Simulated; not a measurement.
# Effect of pressure −1 GPa on PbS

Start from PbS in the rock salt structure (space group Fm-3m, No. 225; a = 5.903 Å).

Now apply this change: a negative pressure, −1 GPa.

Method: DFT with PBEsol, PAW potentials and a 420 eV plane-wave cutoff, spin-orbit coupling left out. Settings: 14×14×14 k-points, 0.05 eV Fermi–Dirac smearing.

- Volume per atom = 26.17 Å³ (base 25.71 Å³)
- Density = 7.59 g/cm³ (base 7.73 g/cm³)
- Lattice parameter a = 593.8 pm (base 590.3 pm)
- Shortest interatomic distance = 296.9 pm (base 295.2 pm)
- Enthalpy H = E + PV relative to the base's energy = -0.16 eV/atom
- Band gap = 0.26 eV (base 0.19 eV)
- Gap character = direct at L (base direct at L)
- Mean gap deformation potential ΔEg/Δln V = +3.8 eV
- Width of the top valence band = 3.45 eV (base 3.58 eV)
- Electron mass = 0.091 mₑ along k, 0.15 mₑ across (at L) (base 0.071 mₑ along k, 0.15 mₑ across (at L))
- Valley order (the lowest conduction-band minima on the path, energy above the VBM, named in the base's zone) = L along ⟨111⟩ 0.26 eV; a point along ⟨110⟩, about 0.7 Å⁻¹ from Γ 1.19 eV (base L along ⟨111⟩ 0.19 eV; a point along ⟨110⟩, about 0.7 Å⁻¹ from Γ 1.14 eV)

Cost of the whole job for the changed cell (relaxation, final SCF and bands): about 14 core-seconds (a rough figure).

Spin-orbit coupling, missing from the scalar runs, can matter with Pb. Load acts through the strain it causes; cell and atoms are relaxed under it. Effective masses come from finite differences of ±0.01 Å⁻¹. Along k means along the line from Γ to the band edge. Stability against distortions was not tested. The base started in Pnma and relaxed to Fm-3m at this level. The zero or small gap of PbS can change with the level of theory.
